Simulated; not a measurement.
Take TiNi in the CsCl type structure (space group Pm-3m, No. 221; a = 2.971 Å; non-magnetic; a cell from a computed database, its experimental status unchecked) as the base. Axes: x, y, z lie along the cube axes.

Calculations: PBEsol, PAW, 420 eV (no spin-orbit coupling).

For the base:

| Quantity | Result |
|---|---|
| Shortest interatomic distance | 2.573 Å |

Perturbation: a free-standing slab of 6 layers (12 atoms, 2 a layer) is cut normal to [110], with 15 Å of vacuum and the in-plane cell held at bulk.

Q: What happens to the excess energy per area of both faces, change of the spacing d12 from its bulk value of 2.100 Å and shortest interatomic distance?

A: The excess energy per area of both faces (slab less bulk energy over the cell's area: twice a surface energy) is 3.7 J/m² (uncertain by up to 0.2 J/m²); the change of the spacing d12 from its bulk value of 2.100 Å comes out as -8.4 %; the shortest interatomic distance shrinks by 0.1541 Å (2.573 Å → 2.418 Å).

Slab and bulk use different k-meshes, which limits the precision of the excess energy. Whether these cells are dynamically stable was not tested. Seeded moments were not kept for the base. The final runs are not spin-polarised.
